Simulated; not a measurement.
Start from Ca in the fcc (Cu type) structure (space group Fm-3m, No. 225; a = 5.527 Å; relaxed with 0.1 eV smearing). Axes: x, y, z lie along the cube axes.

Level of theory: Kohn–Sham DFT with the PBE functional, run with PAW and 420 eV plane waves, no SOC.

It is then changed as follows: an isotropic linear strain of +2.80 %; the atoms relax in the strained cell.

Task: Predict the stress tensor and what it implies for the stiffness.

Result: Stress of the strained cell less that of the base (GPa, compression positive):
```
   -1.3     0.0     0.0
    0.0    -1.3     0.0
    0.0     0.0    -1.3
```

Then B = −ΔP/(ΔV/V₀) with ΔV/V₀ = 0.0864 gives secant stiffness values (nonlinear terms included at this strain): B ≈ 15 GPa.

As a check, the harmonic strain energy −½ V₀ Δσ:ε is 14 meV/atom; the computed energy rise is 15 meV/atom.

Whether these cells are dynamically stable was not tested.
